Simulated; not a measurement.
A structure of antipolar orthorhombic HfO2 with Ta and N, 48 sites off equilibrium:

```
CELL_PARAMETERS angstrom
     10.21160     0.00000     0.00000
      0.00000    10.09349     0.00000
      0.00000     0.00000     5.26872
ATOMIC_POSITIONS crystal
  Ta 0.37596 0.12193 0.47002
  Hf 0.87771 0.11607 0.46410
  Hf 0.12168 0.88355 0.53503
  Hf 0.62194 0.88388 0.53342
  Hf 0.37299 0.88321 0.96173
  Hf 0.87211 0.88359 0.96468
  Hf 0.12776 0.11687 0.03515
  Hf 0.62836 0.11563 0.03297
  Hf 0.12787 0.38307 0.53508
  Hf 0.62637 0.38387 0.53889
  Hf 0.37198 0.61536 0.46443
  Hf 0.87239 0.61548 0.46405
  Hf 0.12224 0.61572 0.03463
  Hf 0.62233 0.61638 0.03662
  Hf 0.37833 0.38379 0.96397
  Hf 0.87682 0.38421 0.96488
  O  0.50014 0.47931 0.26405
  O  0.99931 0.47936 0.25997
  O  0.00026 0.52122 0.73934
  O  0.50041 0.52114 0.74161
  O  0.25037 0.52135 0.75928
  O  0.75018 0.52122 0.76073
  O  0.24935 0.47857 0.23656
  O  0.74923 0.47891 0.23982
  O  0.25099 0.02097 0.73560
  O  0.74818 0.02106 0.73970
  O  0.25189 0.98254 0.26628
  O  0.75122 0.97895 0.26159
  O  0.00149 0.97862 0.23806
  O  0.50158 0.97842 0.23183
  O  0.49647 0.02485 0.75009
  O  0.99965 0.02146 0.76119
  N  0.31461 0.28002 0.62426
  O  0.80993 0.28751 0.62863
  O  0.18928 0.71231 0.37151
  O  0.68928 0.71217 0.37151
  O  0.43899 0.71168 0.12873
  O  0.93879 0.71194 0.12786
  O  0.06019 0.28808 0.87189
  O  0.56449 0.28997 0.87910
  O  0.05908 0.21226 0.36832
  O  0.55664 0.20856 0.37847
  O  0.43969 0.78804 0.62845
  O  0.93884 0.78840 0.62803
  O  0.18893 0.78967 0.87361
  O  0.68829 0.78877 0.87171
  O  0.31638 0.20794 0.13283
  O  0.80902 0.21210 0.12976
```

These are PBE (plane waves to 420 eV, PAW) values and carry that method's errors. No spin–orbit coupling; the runs are not spin-polarised. Its k-point mesh 2×2×4, Fermi–Dirac width 0.01 eV.

Question: What forces act on the atoms (eV/Å, in the order given), and what is the pressure?

Answer: 
```json
[
 {"atom": "Ta1", "Fx": "-0.468", "Fy": "0.660", "Fz": "0.170"},
 {"atom": "Hf2", "Fx": "-0.116", "Fy": "-0.077", "Fz": "0.018"},
 {"atom": "Hf3", "Fx": "0.263", "Fy": "0.211", "Fz": "-0.027"},
 {"atom": "Hf4", "Fx": "0.045", "Fy": "0.234", "Fz": "-0.146"},
 {"atom": "Hf5", "Fx": "0.102", "Fy": "0.366", "Fz": "0.125"},
 {"atom": "Hf6", "Fx": "0.149", "Fy": "0.139", "Fz": "0.005"},
 {"atom": "Hf7", "Fx": "0.126", "Fy": "-0.112", "Fz": "-0.049"},
 {"atom": "Hf8", "Fx": "-0.380", "Fy": "-0.092", "Fz": "0.076"},
 {"atom": "Hf9", "Fx": "0.242", "Fy": "-0.081", "Fz": "0.117"},
 {"atom": "Hf10", "Fx": "-0.286", "Fy": "0.013", "Fz": "-0.087"},
 {"atom": "Hf11", "Fx": "0.139", "Fy": "-0.236", "Fz": "0.052"},
 {"atom": "Hf12", "Fx": "0.132", "Fy": "-0.129", "Fz": "0.047"},
 {"atom": "Hf13", "Fx": "0.140", "Fy": "-0.166", "Fz": "-0.058"},
 {"atom": "Hf14", "Fx": "0.070", "Fy": "-0.198", "Fz": "-0.021"},
 {"atom": "Hf15", "Fx": "-0.214", "Fy": "-0.183", "Fz": "-0.362"},
 {"atom": "Hf16", "Fx": "-0.106", "Fy": "0.111", "Fz": "0.011"},
 {"atom": "O17", "Fx": "0.000", "Fy": "-0.052", "Fz": "0.074"},
 {"atom": "O18", "Fx": "-0.045", "Fy": "-0.090", "Fz": "0.020"},
 {"atom": "O19", "Fx": "-0.008", "Fy": "0.131", "Fz": "-0.039"},
 {"atom": "O20", "Fx": "0.066", "Fy": "0.192", "Fz": "-0.026"},
 {"atom": "O21", "Fx": "-0.022", "Fy": "0.228", "Fz": "0.107"},
 {"atom": "O22", "Fx": "0.027", "Fy": "0.108", "Fz": "0.051"},
 {"atom": "O23", "Fx": "-0.071", "Fy": "-0.072", "Fz": "-0.018"},
 {"atom": "O24", "Fx": "-0.008", "Fy": "-0.106", "Fz": "-0.035"},
 {"atom": "O25", "Fx": "0.007", "Fy": "-0.091", "Fz": "-0.094"},
 {"atom": "O26", "Fx": "0.016", "Fy": "0.088", "Fz": "-0.056"},
 {"atom": "O27", "Fx": "0.109", "Fy": "-0.003", "Fz": "0.126"},
 {"atom": "O28", "Fx": "0.066", "Fy": "-0.118", "Fz": "0.049"},
 {"atom": "O29", "Fx": "0.006", "Fy": "-0.104", "Fz": "-0.074"},
 {"atom": "O30", "Fx": "0.060", "Fy": "-0.202", "Fz": "-0.107"},
 {"atom": "O31", "Fx": "0.000", "Fy": "0.151", "Fz": "0.044"},
 {"atom": "O32", "Fx": "-0.037", "Fy": "0.096", "Fz": "0.061"},
 {"atom": "N33", "Fx": "0.145", "Fy": "-0.282", "Fz": "0.008"},
 {"atom": "O34", "Fx": "0.070", "Fy": "0.009", "Fz": "0.021"},
 {"atom": "O35", "Fx": "-0.052", "Fy": "-0.006", "Fz": "-0.022"},
 {"atom": "O36", "Fx": "-0.029", "Fy": "0.018", "Fz": "0.005"},
 {"atom": "O37", "Fx": "-0.068", "Fy": "-0.012", "Fz": "-0.011"},
 {"atom": "O38", "Fx": "-0.046", "Fy": "0.007", "Fz": "0.020"},
 {"atom": "O39", "Fx": "-0.022", "Fy": "0.008", "Fz": "0.028"},
 {"atom": "O40", "Fx": "0.177", "Fy": "0.014", "Fz": "0.053"},
 {"atom": "O41", "Fx": "-0.047", "Fy": "-0.023", "Fz": "-0.062"},
 {"atom": "O42", "Fx": "0.108", "Fy": "-0.131", "Fz": "0.002"},
 {"atom": "O43", "Fx": "-0.036", "Fy": "-0.034", "Fz": "0.014"},
 {"atom": "O44", "Fx": "-0.070", "Fy": "-0.017", "Fz": "0.008"},
 {"atom": "O45", "Fx": "-0.069", "Fy": "-0.028", "Fz": "0.016"},
 {"atom": "O46", "Fx": "-0.047", "Fy": "0.011", "Fz": "-0.018"},
 {"atom": "O47", "Fx": "-0.090", "Fy": "-0.146", "Fz": "-0.046"},
 {"atom": "O48", "Fx": "0.069", "Fy": "0.000", "Fz": "0.030"}
]
```

Pressure: -0.41 GPa.
